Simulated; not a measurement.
Take ZnS in the wurtzite structure (space group P6_3mc, No. 186; a = 3.845 Å, c = 6.306 Å) as the base. Axes: x lies along a and z along c of the hexagonal cell.

The values are results of PBE, no spin-orbit coupling, not measurements.

Strains are applied to the cell and any free atomic positions relax.

One change was made to it. Results:

```tsv
quantity	base	after
valence-band top at Γ (three highest levels, from the VBM)	0.00, 0.00, -0.07 eV	0.00, -0.03, -0.07 eV
band gap	2.08 eV	2.04 eV
electron mass	0.16 mₑ along c, 0.18 mₑ across (at Γ)	0.16 mₑ along z, 0.18 mₑ across (at Γ)
shortest interatomic distance	2.357 Å	2.362 Å
```

Task: Which change produced these results?
(A) uniaxial strain ε_xx = +4.01 %
(B) uniaxial strain ε_zz = −0.82 %
(C) uniaxial strain ε_xx = −0.94 %
(D) uniaxial strain ε_yy = +0.70 %

Result: D, uniaxial strain ε_yy = +0.70 %. For comparison, the band gap in the other runs: uniaxial strain ε_zz = −0.82 % gives 2.14 eV; uniaxial strain ε_xx = +4.01 % gives 1.87 eV; uniaxial strain ε_xx = −0.94 % gives 2.09 eV.

Masses are band curvatures over ±0.01 Å⁻¹ around the edge. No phonon test of stability was made.
